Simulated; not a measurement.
We consider BaS₃ (P-42₁m, No. 113), described by r²SCAN+rVV10 (plane waves, PAW).

Run with plane-wave cutoff 560 eV, 6×6×8 k mesh (along the axes of the cell as run), Fermi–Dirac smearing 0.01 eV, scalar-relativistic PAW data made under PBE.

Cell (relaxed at this level):

BaS3 is taken in the tetragonal space group P-42₁m (No. 113), Pearson symbol tP8. Lattice parameters: a = b = 6.874 Å, c = 4.160 Å, α = β = γ = 90.00°. Ba on 2a is surrounded by 8 S at 3.213–3.331 Å and 4 S at 3.543 Å. S1 on 2c is surrounded by 2 S at 2.078 Å and 4 Ba at 3.543 Å. S2 on 4e has 1 S at 2.078 Å and 4 Ba at 3.213–3.331 Å. (Neighbours: up to the widest gap in distance over summed covalent radii, below 1.35, at either atom; cation-cation and far metal-metal contacts left out.)

### Question
Estimate the bulk modulus B0, band gap, smallest direct gap on the k points sampled and pressure derivative B′ of the bulk modulus that the calculation returns.

### Answer

- bulk modulus B0: 41.7 GPa
- band gap: 1.76 eV
- smallest direct gap on the k points sampled: 1.76 eV
- pressure derivative B′ of the bulk modulus: 4.9

Note: the bulk modulus comes from volumes at which shape and atoms were relaxed.

Spin–orbit coupling is not included.

The computed numbers hold no vibrational or temperature effects.

The result took around 18 core-minutes (rough).
